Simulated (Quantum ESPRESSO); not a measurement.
**A self-consistent single point of Sc₃Co₂Ge₃ (Cmcm, 16 atoms in the cell) with Quantum ESPRESSO**

Method: LDA (PZ), PSlibrary ultrasoft (LDA) pseudopotentials (plane waves; Quantum ESPRESSO).

Input as run:

```fortran
&CONTROL
  calculation = 'scf',
  prefix = 'scf',
  outdir = './out',
  pseudo_dir = './',
  tprnfor = .true.,
  tstress = .true.,
/
&SYSTEM
  ibrav = 0,
  nat = 16,
  ntyp = 3,
  ecutwfc = 55,
  ecutrho = 440,
  occupations = 'smearing',
  smearing = 'cold',
  degauss = 0.0099958,
/
&ELECTRONS
  conv_thr = 1e-10,
  mixing_beta = 0.3,
/
ATOMIC_SPECIES
Sc    44.9559  Sc.pz-spn-rrkjus_psl.1.0.0.UPF
Co    58.9332  Co.pz-n-rrkjus_psl.1.0.0.UPF
Ge    72.6300  Ge.pz-n-rrkjus_psl.1.0.0.UPF
ATOMIC_POSITIONS {angstrom}
Sc    1.975909000   -0.774410287    5.061291421
Sc    1.975909000    0.774410287    7.934706579
Sc    1.975909000    0.774410287   11.559290421
Sc    1.975909000   -0.774410287    1.436707579
Sc    1.975909000   -3.422531297    3.248999500
Sc    1.975909000    3.422531297    9.746998500
Co    1.975909000    2.024196353    5.224911036
Co    1.975909000   -2.024196353    7.771086964
Co    1.975909000   -2.024196353   11.722910036
Co    1.975909000    2.024196353    1.273087964
Ge    1.975909000   -3.648840768    5.980108480
Ge    1.975909000    3.648840768    7.015889520
Ge    1.975909000    3.648840768   12.478107480
Ge    1.975909000   -3.648840768    0.517890520
Ge    1.975909000    3.354938652    3.248999500
Ge    1.975909000   -3.354938652    9.746998500
K_POINTS {automatic}
5 5 2  0 0 0
CELL_PARAMETERS {angstrom}
   1.975909000    -4.841880000     0.000000000
   1.975909000     4.841880000     0.000000000
   0.000000000     0.000000000    12.995998000
```

Output (repeated stretches shortened):

```
     file Sc.pz-spn-rrkjus_psl.1.0.0.UPF: wavefunction(s)  3S 3P renormalized
     file Co.pz-n-rrkjus_psl.1.0.0.UPF: wavefunction(s)  3D renormalized
     Message from routine setup:
     using ibrav=0 with symmetry is DISCOURAGED, use correct ibrav instead
     G-vector sticks info
     --------------------
     sticks:   dense  smooth     PW     G-vecs:    dense   smooth      PW
     Sum        2381    1207    355               261395    92553   15113

     bravais-lattice index     =            0
     lattice parameter (alat)  =       9.8824  a.u.
     unit-cell volume          =    1678.0975 (a.u.)^3
     number of atoms/cell      =           16
     number of atomic types    =            3
     number of electrons       =       126.00
     number of Kohn-Sham states=           76
     kinetic-energy cutoff     =      55.0000  Ry
     charge density cutoff     =     440.0000  Ry
     scf convergence threshold =      1.0E-10
     mixing beta               =       0.3000
     number of iterations used =            8  plain     mixing
     Exchange-correlation= LDA
                           (   1   1   0   0   0   0   0)

     crystal axes: (cart. coord. in units of alat)
               a(1) = (   0.377837  -0.925872   0.000000 )
               a(2) = (   0.377837   0.925872   0.000000 )
               a(3) = (   0.000000   0.000000   2.485116 )

     reciprocal axes: (cart. coord. in units 2 pi/alat)
               b(1) = (  1.323323 -0.540031  0.000000 )
               b(2) = (  1.323323  0.540031 -0.000000 )
               b(3) = ( -0.000000  0.000000  0.402396 )

     ./Sc.pz-spn-rrkjus_psl.1.0.0.UPF
     Pseudo is Ultrasoft + core correction, Zval = 11.0
     Using radial grid of 1173 points,  6 beta functions with:
     Q(r) pseudized with 0 coefficients

     ./Co.pz-n-rrkjus_psl.1.0.0.UPF
     Pseudo is Ultrasoft + core correction, Zval =  9.0
   [... lines left out ...]
         9        Co     tau(   9) = (   0.3778366  -0.3870702   2.2416742  )
        10        Co     tau(  10) = (   0.3778366   0.3870702   0.2434420  )
        11        Ge     tau(  11) = (   0.3778366  -0.6977374   1.1435262  )
        12        Ge     tau(  12) = (   0.3778366   0.6977374   1.3415900  )
        13        Ge     tau(  13) = (   0.3778366   0.6977374   2.3860843  )
        14        Ge     tau(  14) = (   0.3778366  -0.6977374   0.0990319  )
        15        Ge     tau(  15) = (   0.3778366   0.6415369   0.6212791  )
        16        Ge     tau(  16) = (   0.3778366  -0.6415369   1.8638372  )

     number of k points=    18  Marzari-Vanderbilt smearing, width (Ry)=  0.0100
                       cart. coord. in units 2pi/alat
        k(    1) = (   0.0000000   0.0000000   0.0000000), wk =   0.0400000
        k(    2) = (   0.0000000   0.0000000  -0.2011978), wk =   0.0400000
        k(    3) = (   0.2646647   0.1080063   0.0000000), wk =   0.1600000
   [... 15 lines left out ...]

     Dense  grid:   261395 G-vectors     FFT dimensions: (  72,  72, 180)

     Smooth grid:    92553 G-vectors     FFT dimensions: (  48,  48, 120)

     Initial potential from superposition of free atoms

     starting charge     125.9823, renormalised to     126.0000
     Self-consistent Calculation

     iteration #  1     ecut=    55.00 Ry     beta= 0.30
     Davidson diagonalization with overlap
     ethr =  1.00E-02,  avg # of iterations =  2.0

     total energy              =    -959.62992869 Ry
     estimated scf accuracy    <       7.27147061 Ry

     iteration #  2     ecut=    55.00 Ry     beta= 0.30
     Davidson diagonalization with overlap
     ethr =  5.77E-03,  avg # of iterations =  7.7

     total energy              =    -957.04106107 Ry
     estimated scf accuracy    <     100.47752358 Ry

     iteration #  3     ecut=    55.00 Ry     beta= 0.30
     Davidson diagonalization with overlap
     ethr =  5.77E-03,  avg # of iterations =  4.9

     total energy              =    -962.27215148 Ry
     estimated scf accuracy    <       0.88512067 Ry

   [... 38 blocks of this kind left out ...]

     iteration # 42     ecut=    55.00 Ry     beta= 0.30
     Davidson diagonalization with overlap
     c_bands:  5 eigenvalues not converged
     c_bands:  3 eigenvalues not converged
     c_bands:  3 eigenvalues not converged
     c_bands:  1 eigenvalues not converged
     c_bands:  2 eigenvalues not converged
     ethr =  1.00E-13,  avg # of iterations = 18.3

     total energy              =    -962.70743058 Ry
     estimated scf accuracy    <          5.6E-09 Ry

     iteration # 43     ecut=    55.00 Ry     beta= 0.30
     Davidson diagonalization with overlap
     ethr =  1.00E-13,  avg # of iterations = 14.7
     End of self-consistent calculation

          k = 0.0000 0.0000 0.0000 ( 11549 PWs)   bands (ev):

   -37.3435 -37.3360 -37.3294 -37.3178 -37.3055 -37.3014 -16.4118 -16.3725
   -16.3533 -16.3278 -16.2875 -16.2709 -16.2677 -16.2632 -16.2562 -16.2523
   -16.2480 -16.2464 -16.2384 -16.1995 -16.1992 -16.1863 -16.1842 -16.1729
    -0.0127   0.2784   1.9566   2.7185   3.5825   3.6641   6.5250   6.6704
     6.7375   7.5388   8.3223   8.4538   8.5925   8.6447   8.6486   8.6509
     8.7891   8.8448   8.8780   9.1358   9.3301   9.4559   9.5642   9.6355
     9.6861   9.7723   9.9525   9.9847  10.0442  10.1545  10.4549  10.4659
    10.5744  10.6643  10.8900  10.9778  11.1191  11.1578  11.2025  11.5026
    11.5846  11.6350  12.0519  12.0955  12.2192  12.5449  12.8907  13.2786
    13.3331  13.5160  13.7649  13.8582

          k = 0.0000 0.0000-0.2012 ( 11582 PWs)   bands (ev):

   -37.3408 -37.3408 -37.3229 -37.3229 -37.3031 -37.3031 -16.3966 -16.3966
   -16.3369 -16.3369 -16.2815 -16.2815 -16.2681 -16.2681 -16.2511 -16.2511
   -16.2468 -16.2468 -16.2148 -16.2148 -16.1994 -16.1994 -16.1741 -16.1741
     0.1157   0.1157   2.3204   2.3204   3.6495   3.6495   6.5961   6.5961
     7.1141   7.1141   8.4909   8.4909   8.5109   8.5109   8.6568   8.6568
     8.8003   8.8003   8.9955   8.9955   9.5150   9.5150   9.5522   9.5522
     9.6421   9.6421   9.9408   9.9408  10.2728  10.2728  10.3398  10.3398
    10.7250  10.7250  10.9336  10.9336  10.9582  10.9582  11.5000  11.5000
    11.8375  11.8375  11.8667  11.8667  12.3193  12.3193  13.1275  13.1275
    13.4292  13.4292  13.7171  13.7171

   [... 16 blocks of this kind left out ...]

     the Fermi energy is    11.3850 ev

!    total energy              =    -962.70743058 Ry
     estimated scf accuracy    <          5.5E-12 Ry
     smearing contrib. (-TS)   =       0.00229460 Ry
     internal energy E=F+TS    =    -962.70972518 Ry

     The total energy is F=E-TS. E is the sum of the following terms:
     one-electron contribution =    -236.03052841 Ry
     hartree contribution      =     200.48242823 Ry
     xc contribution           =    -274.04739934 Ry
   [... lines left out ...]
     atom    4 type  1   force =     0.00000000    0.00228595    0.00027697
     atom    5 type  1   force =     0.00000000    0.00064381   -0.00000000
     atom    6 type  1   force =     0.00000000   -0.00064381    0.00000000
     atom    7 type  2   force =     0.00000000    0.00312464   -0.00197321
     atom    8 type  2   force =     0.00000000   -0.00312464    0.00197321
     atom    9 type  2   force =     0.00000000   -0.00312464   -0.00197321
     atom   10 type  2   force =     0.00000000    0.00312464    0.00197321
     atom   11 type  3   force =     0.00000000   -0.00455005    0.00351176
     atom   12 type  3   force =     0.00000000    0.00455005   -0.00351176
     atom   13 type  3   force =     0.00000000    0.00455005    0.00351176
     atom   14 type  3   force =     0.00000000   -0.00455005   -0.00351176
     atom   15 type  3   force =     0.00000000    0.00142948    0.00000000
     atom   16 type  3   force =     0.00000000   -0.00142948    0.00000000

     Total force =     0.014591     Total SCF correction =     0.000002

          total   stress  (Ry/bohr**3)                   (kbar)     P=       -2.85
   0.00001163   0.00000000   0.00000000            1.71        0.00        0.00
   0.00000000  -0.00004561   0.00000000            0.00       -6.71        0.00
   0.00000000   0.00000000  -0.00002414            0.00        0.00       -3.55

   JOB DONE.
```

The run converged in 43 iterations.

The starting cell comes from a database of computed structures (which also holds hypothetical and non-ambient phases and stackings), without a prior relaxation at this level. Its lattice was rescaled by a random factor within 2.5 % of one. Spin polarisation is off.

Cost on one core of a shared machine: roughly 30 min.
